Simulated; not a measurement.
The parent structure is AlN in the wurtzite structure (space group P6_3mc, No. 186; a = 3.130 Å, c = 5.018 Å).

The other end (x = 1) is GaN in the wurtzite structure (space group P6_3mc, No. 186): 11.76 Å³/atom, gap 1.71 eV.

Level of theory: PBE, spin-orbit coupling left out.

For the base:

| Property | Result |
|---|---|
| Gap character | direct at Γ |
| Band gap | 4.03 eV |
| Valence-band top at Γ | 0.00, -0.20, -0.20 eV |

Now apply this change: Ga replaces 33.3 % of the Al, ordered in a cell of 12 atoms (starting symmetry Cc) and fully relaxed.

Tabulated Pauling electronegativity and covalent radius: Al 1.61, 1.21 Å; Ga 1.81, 1.22 Å.

Starting cell:

```xyz
12
Lattice="-4.7493 -2.7420 0.0000 -4.7493 2.7420 0.0000 -3.1662 0.0000 -5.0756" Properties=species:S:1:pos:R:3 pbc="T T T"
Al    -6.3325    -1.8280    -5.0585
Ga    -7.9156     0.9140    -5.0585
Al    -4.7493     0.9140    -5.0585
Al    -7.9156    -0.9140    -2.5207
Ga    -4.7493    -0.9140    -2.5207
Al    -6.3325     1.8280    -2.5207
N     -6.3325    -1.8280    -1.9195
N     -7.9156     0.9140    -1.9195
N     -4.7493     0.9140    -1.9195
N     -7.9156    -0.9140    -4.4573
N     -4.7493    -0.9140    -4.4573
N     -6.3325     1.8280    -4.4573
```

Task: Estimate the effect on the gap character, mean first-shell distances, band gap and valence-band top at Γ.

Result: The gap character (in this cell's own zone, which can be folded) is still direct at Γ; the mean first-shell distances comes out as Al–N 1.907 Å (end compound: three bonds of 1.903 Å and one of 1.915 Å), Ga–N 1.969 Å (end compound: three bonds of 1.967 Å and one of 1.975 Å); the band gap shrinks by 0.848 eV, from 4.03 eV to 3.19 eV; the valence-band top at Γ (three highest levels, from the VBM) changes from 0.00, -0.20, -0.20 eV to 0.00, -0.12, -0.12 eV.

Each cell is one ordered arrangement of few atoms, which overstates ordering effects compared with a random alloy. No phonon test of stability was made. k-point labels follow each cell's own Brillouin zone.
